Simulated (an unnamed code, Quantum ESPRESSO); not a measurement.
CdHClO (P6_3mc, 8 atoms in the cell) computed with different codes at matched settings

Electronic dielectric constant by linear response, with the ions held fixed.

```
CELL_PARAMETERS angstrom
      3.70730     0.00000     0.00000
     -1.85365     3.21062     0.00000
      0.00000     0.00000    10.34244
ATOMIC_POSITIONS crystal
  Cd 0.66667 0.33333 0.49219
  Cd 0.33333 0.66667 0.99219
  H  0.00000 0.00000 0.31842
  H  0.00000 0.00000 0.81842
  Cl 0.66667 0.33333 0.15574
  Cl 0.33333 0.66667 0.65574
  O  0.00000 0.00000 0.41324
  O  0.00000 0.00000 0.91324
```

Shared settings, as the unnamed code writes them: kpoints.mp_grid.grid = 7 7 3; scf.occupations.method = fixed. Potentials and cutoffs stand in the table.

```csv
code,model,mean ε∞ at this mesh,cutoff
unnamed code,"LDA (PW92), PAW files made with PBE",3.76,default
Quantum ESPRESSO,"LDA (PZ), GBRV 1.5 ultrasoft (LDA) pseudopotentials",3.77,40 Ry
```

The spread over the programs that give each value: mean ε∞ at this mesh within 0.01 .

The same LDA comes in different parametrisations, which differ slightly.

The starting cell comes from a database of computed structures (which also holds hypothetical and non-ambient phases and stackings), without a prior relaxation at this level. Its lattice was rescaled by a random factor within 2.5 % of one.

Keys are those of the unnamed code.
